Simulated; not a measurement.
A set of cells, compared by their band gap.

Cell A: GaP (zinc blende, F-43m), 2 atoms in the cell, k-point mesh 10×10×10 on the run's own vectors.
```
GaP
1.0
    0.00000     2.72581     2.72581
    2.72581     0.00000     2.72581
    2.72581     2.72581     0.00000
Ga P
1 1
Direct
  0.00000   0.00000   0.00000
  0.75000   0.75000   0.75000
```

Cell B: GaP (wurtzite, P6₃mc), 4 atoms in the cell; this is a cell from a database of computed structures that this text hasn't matched to a measured one, k-point mesh 12×12×6 on the run's own vectors.
```xyz
4
Lattice="3.8413 0.0000 0.0000 -1.9207 3.3267 0.0000 0.0000 0.0000 6.3382" Properties=species:S:1:pos:R:3 pbc="T T T"
Ga     1.9207     1.1089     3.1700
Ga     0.0000     2.2178     0.0009
P      1.9207     1.1089     5.5387
P      0.0000     2.2178     2.3696
```

Computed with an electronic-structure code (plane waves, PAW), the program's default PAW set, cutoff 420 eV, 500 eV for r2SCAN. The structures are at rest with r2SCAN; other levels are single points on them. HSE06 runs on coarser k-point meshes, which give the r2SCAN gaps of the finer ones within 0.03 eV. Neutral cells; Fermi-Dirac smearing of at most 0.05 eV in the solids, energies taken to zero width. The lattices are those relaxed with r2SCAN, so at other levels the solids can be strained, which adds to the spread. The runs are scalar-relativistic, without spin-orbit coupling. A dispersion term ran beside these levels; it doesn't touch the electrons. Gaps are highest filled to lowest empty Kohn-Sham level on the run's k-point mesh, states of defects and surfaces included; edges off the mesh make the true gap smaller, and under 0.08 eV counts as none.

Question: Predict the band gap (eV) of each cell with r2SCAN.

Answer: 
```json
[
 {"system": "A", "r2SCAN": "1.86 (indirect)"},
 {"system": "B", "r2SCAN": "1.74 (direct)"}
]
```

With r2SCAN the value of A exceeds that of B by 0.12 eV.

Question: Does the picture change with the functional?

Answer: 
| system | HSE06 |
|---|---|
| A | 2.26 |
| B | 2.18 |

With HSE06 the value of A exceeds that of B by 0.08 eV.

The program is an electronic-structure code.
